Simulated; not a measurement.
## diamond: the defect Mg on the C site (Mg_C)

All values below come from PBE, PAW (plane waves to 420 eV). A 2×2×2 supercell of 64 sites was used; the energies come from a 2×2×2 shifted sampling of its zone. Site at the start: the C site. Energies of charged states are corrected for periodic images (point charge plus alignment at distant sites). Dielectric constants: PBE linear response of the host. Host gap at this level: 4.13 eV. A cell of this size leaves errors of a few tenths of an eV. PBE underestimates the host's gap, which shifts levels and can delocalise carriers. Spin–orbit coupling is left out. Each state is the lowest found from its start. Only the neutral defect was run in more than one spin state. Charge +1 was started at 1 μB alone; with three electrons in the defect's t2 level, a high-spin state of 3 μB may lie lower, so its formation energy is an upper bound as to spin.

Formation energies E_f are given with the Fermi level at the valence-band maximum. Chemical conditions: host crystal and elements as references (Δμ(C) = 0.14 eV, Δμ(Mg) = 0.00 eV; Mg taken from its element, since no compound that bounds it was computed at this level; only phases computed here count, gases as isolated molecules at 0 K). Reference phases: C: graphite, Mg: hcp Mg.

```json
[
 {"charge": "+1", "moment (μB)": "1.0", "point group": "near Td", "largest move off a lattice site (Å)": "0.34", "image correction with alignment (eV)": "0.49", "E_f, host crystal and elements as references (eV)": "10.60", "above the lowest spin state (eV)": "0.00"},
 {"charge": "0†", "moment (μB)": "2.0", "point group": "–", "largest move off a lattice site (Å)": "0.30", "image correction with alignment (eV)": "0.00", "E_f, host crystal and elements as references (eV)": "11.05", "above the lowest spin state (eV)": "0.00"},
 {"charge": "0†", "moment (μB)": "not spin-polarised", "point group": "–", "largest move off a lattice site (Å)": "0.31", "image correction with alignment (eV)": "0.00", "E_f, host crystal and elements as references (eV)": "11.33", "above the lowest spin state (eV)": "0.28"},
 {"charge": "−1†", "moment (μB)": "1.0", "point group": "–", "largest move off a lattice site (Å)": "0.29", "image correction with alignment (eV)": "0.22", "E_f, host crystal and elements as references (eV)": "–", "above the lowest spin state (eV)": "0.00"},
 {"charge": "−2", "moment (μB)": "not spin-polarised", "point group": "Td", "largest move off a lattice site (Å)": "0.28", "image correction with alignment (eV)": "1.19", "E_f, host crystal and elements as references (eV)": "15.47", "above the lowest spin state (eV)": "0.00"}
]
```

† Not settled in this cell, so no level is given: charge 0: a level filled in part; charge −1: a level filled in part.

Point groups are those of the whole cell at tolerances of 0.03 and 0.1 Å ("near" where only the looser one holds); none is given for unsettled states.

All states together cost very roughly 28 core-minutes.
